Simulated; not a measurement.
# LA phonon frequency at L of zinc-blende InN (metastable phase) at several levels of theory

No measured value is used here.

| level (code) | value (cm⁻¹) | cell (Å³/atom) |
|---|---|---|
| LDA | 229 | 15.07 |
| PBE | 217 | 16.09 |
| PBE-D3(BJ) | 222 | 15.75 |
| PBE0 | [?] | 15.46 |

**Question.** Complete the blanks.

**Answer.** 
- PBE0, value (cm⁻¹): 234

LDA, PBE, PBE-D3(BJ): the solid has no gap at this level, which affects its response. PBE-D3(BJ): the dispersion coefficients are held fixed in the derivatives. Each level is taken at its own relaxed cell. K meshes differ between the levels. The program's density-functional and Hartree–Fock values are scalar-relativistic unless marked +SOC, with PAW data made under PBE.
